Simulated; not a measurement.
## Defect calculation: Gd on the B site in zinc-blende BN

Computed with PBE, PAW (plane waves to 420 eV). A 2×2×2 supercell of 64 sites was used; the energies come from a 2×2×2 shifted sampling of its zone. Site at the start: the B site. Charged cells carry a point-charge image correction with potential alignment at far atoms. Dielectric constants: PBE linear response of the host. Host gap at this level: 4.46 eV. Finite-size and sampling errors can reach tenths of an eV here. Levels are measured in PBE's own, too narrow, gap. Spin–orbit coupling is left out, and no Hubbard U is applied to the open shells. Each state is the lowest found from its start.

Formation energies E_f are given with the Fermi level at the valence-band maximum. Chemical conditions: B-rich (Δμ(B) = 0.00 eV, Δμ(Gd) = -3.22 eV, bounded by GdB6 (Pm-3m); only phases computed here count, gases as isolated molecules at 0 K); N-rich (Δμ(B) = -2.35 eV, Δμ(Gd) = -3.12 eV, bounded by GdN (Fm-3m); only phases computed here count, gases as isolated molecules at 0 K). Reference phases: B: alpha boron, Gd: hcp Gd, ferromagnetic.

```json
[
 {"charge": "+1†", "moment (μB)": "6.0", "largest move off a lattice site (Å)": "0.41", "image correction with alignment (eV)": "1.29", "E_f, B-rich (eV)": "–", "E_f, N-rich (eV)": "–"},
 {"charge": "0", "moment (μB)": "7.0", "largest move off a lattice site (Å)": "0.42", "image correction with alignment (eV)": "0.00", "E_f, B-rich (eV)": "14.29", "E_f, N-rich (eV)": "11.84"},
 {"charge": "−1†", "moment (μB)": "6.0", "largest move off a lattice site (Å)": "0.42", "image correction with alignment (eV)": "-0.66", "E_f, B-rich (eV)": "–", "E_f, N-rich (eV)": "–"}
]
```

† Not settled in this cell, so no level is given: charge +1: a level filled in part, carriers not clearly localised, a large or scattered potential alignment; charge −1: a level filled in part, carriers not clearly localised, a large or scattered potential alignment, level within 0.1 eV of a band edge or past it.

Flagged in the runs: a doubtful potential alignment.
